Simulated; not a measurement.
The reference is a 12-atom supercell of CrO₂ in the rutile structure (space group P4_2/mnm, No. 136; ferromagnetic) at its relaxed geometry.

```yaml
crystal:
  lattice:
    - [4.39243, 0.00000, -2.88752]
    - [0.00000, 4.39243, -2.88752]
    - [0.00000, 4.39243, 2.88752]
  atoms:
    - { symbol: Cr, position: [0.00000, 0.00000, 0.00000] }
    - { symbol: Cr, position: [0.00000, 0.50000, 0.50000] }
    - { symbol: Cr, position: [0.50000, 0.75000, 0.75000] }
    - { symbol: Cr, position: [0.50000, 0.25000, 0.25000] }
    - { symbol: O, position: [0.30330, 0.00000, 0.30330] }
    - { symbol: O, position: [0.30330, 0.50000, 0.80330] }
    - { symbol: O, position: [0.80330, 0.44670, 0.75000] }
    - { symbol: O, position: [0.80330, 0.94670, 0.25000] }
    - { symbol: O, position: [0.19670, 0.05330, 0.75000] }
    - { symbol: O, position: [0.19670, 0.55330, 0.25000] }
    - { symbol: O, position: [0.69670, 0.00000, 0.69670] }
    - { symbol: O, position: [0.69670, 0.50000, 0.19670] }
```

Method: DFT with PBEsol, PAW potentials and a 420 eV plane-wave cutoff, scalar-relativistic without spin-orbit coupling.

Before the change:

- Pressure = 0.0 GPa

One thing is altered: a neutral B on a Cr site (arrangement A), atoms relaxed at fixed cell, starting from a slightly rattled geometry.

Tabulated Pauling electronegativity and covalent radius: Cr 1.66, 1.39 Å; B 2.04, 0.84 Å.

What does the calculation give for the pressure after the change?

The pressure goes from zero to -1.5 GPa.

Predict the new largest displacement of a host atom from its site in the perfect cell.

The largest displacement of a host atom from its site in the perfect cell is 0.33 Å.

Predict the new shift of the substituted atom off its lattice site.

The shift of the substituted atom off its lattice site is 0.91 Å.

The cell is small, so the values are those of an ordered compound at a high defect concentration; dilute-limit values will differ. No Hubbard U is applied and the magnetic state is the run's own (Cr3BO8 magnetic; CrO2 ferromagnetic); other magnetic orders, which need larger cells, were not tried and can change the gap. The defect cell is spin-polarised and ends with 5.0 μB.
